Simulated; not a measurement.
AlAs under load (space group R3m), PBEsol with spin-orbit coupling, rigid bands. Condition of this run: uniaxial stress along [111] of 1 GPa (compression positive) (the target of the relaxation). Band gap 1.20 eV, N_c = 1.67e19 cm⁻³ and N_v = 1.16e19 cm⁻³ at 300 K, direction-averaged conductivity masses of 0.326 mₑ (electrons) and 0.505 mₑ (holes). Take k_BT = 0.02585 eV.

Question: What thermal injection velocity √(2k_BT/πm) limits a ballistic channel?

Answer: 9.42e6 cm/s for electrons and 7.57e6 cm/s for holes, a ratio of √(m_h/m_e) = 1.24, for dilute carriers and the direction-averaged masses. Under this load holes are lighter along [111] than across it, so a real channel's limit depends on its direction.

Question: Find the intrinsic carrier density and the intrinsic Fermi level.

Answer: n_i = √(N_c N_v) exp(−E_g/2k_BT) = 1.39e19 × exp(−23.21) = 1.2e9 cm⁻³. The level lies (k_BT/2) ln(N_v/N_c) = -5 meV from mid-gap (positive towards the conduction band). Each 0.1 eV added to the gap lowers n_i by a factor of 6.9.

Question: What built-in voltage has an abrupt junction with N_A = 1e17 and N_D = 1e18 cm⁻³, all dopants ionised?

Answer: V_bi = E_g/e − (k_BT/e) ln(N_c N_v/(N_A N_D)) = 1.20 − 0.02585 × 7.57 = 1.00 V, for the computed gap.

Rigid bands with the computed gap, which PBEsol puts too low, so n_i comes out too high and V_bi too low; masses take one relaxation time for all states.
